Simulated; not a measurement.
Model: Si(100) 2x1 dimer surface, one row of 4 dimers, 5 layers, bottom layer H-capped and fixed, every top atom capped by H; cell 7.7 x 15.3 Å; two neighbouring H replaced by OH; about 5 Å thick over the host's atoms, 24 atoms held; the lower dihydride is canted and the layers over it are shifted sideways by a few tenths of an Å, alike in all states. Computed with PBE-D3(BJ) (plane waves to 420 eV, PAW). Sampling: 2x1x1 k points. The slab states were run without spin polarisation. A thicker slab, a larger cell or a denser mesh can move such energies by a tenth of an eV or more. No zero-point or entropy terms are included. Each state was relaxed from one prepared geometry.

One H2O a cell is brought to the surface left by an earlier step (the surface fragment of GeCl4 exchanges a second ligand with a neighbouring O-H group), after HCl has left. The Ge there bridges two O atoms across the trough between dimer rows; with one row a cell, this ties the dimer to its own periodic image, in an endless chain that a real surface need not form. Relaxed result near the molecule:

| atom | x (Å) | y (Å) | z (Å) |
|---|---|---|---|
| Si(1) | 9.355 | 4.459 | 7.589 |
| H(30) | 8.852 | 4.407 | 9.002 |
| H(31) | 12.250 | 4.380 | 9.003 |
| Si(32) | 9.283 | 8.331 | 7.679 |
| Si(34) | 11.874 | 8.337 | 7.665 |
| O(62) | 5.308 | 8.592 | 8.923 |
| O(64) | 8.375 | 8.383 | 9.115 |
| Ge(a0) | 6.749 | 8.085 | 9.793 |
| Cl(a2) | 6.680 | 5.976 | 10.203 |
| Cl(a4) | 6.751 | 9.208 | 11.606 |
| O(c0) | 10.716 | 6.737 | 10.126 |
| H(c1) | 10.526 | 5.793 | 10.246 |
| H(c2) | 9.852 | 7.176 | 10.227 |

What is the adsorption energy against the free H2O and the slab before, and how much of it is dispersion?

-0.31 eV (negative: bound); the D3 term gives -0.19 eV of it. Its closest contacts to the rest of the cell: H(c2)...O(64) 2.21 Å, H(c1)...H(30) 2.50 Å, H(c1)...H(31) 2.55 Å.
